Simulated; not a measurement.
Start from CuAu (space group P4/mmm, No. 123; a = 2.869 Å, c = 3.645 Å; relaxed with 0.1 eV smearing). Axes: x, y, z lie along a, b, c of the conventional cell.

Computed with PBE/PAW, scalar-relativistic without spin-orbit coupling.

For the base:

| Property | Value |
|---|---|
| Shortest interatomic distance | 2.727 Å |

Perturbation: tensor shear ε_xz = +0.29 % (engineering shear γ = 0.0058); the atoms relax in the strained cell.

**Question.** What happens to the energy relative to the base, stress and shortest interatomic distance?

**Answer.** The energy is nearly the same; the stress (xx, yy, zz, yz, xz, xy; compression positive) comes out as (0.0, 0.0, 0.0, 0.0, -0.3, 0.0) GPa; the shortest interatomic distance shrinks by 0.0056 Å, from 2.727 Å to 2.722 Å.

Stability against distortions was not tested. The final runs are not spin-polarised.
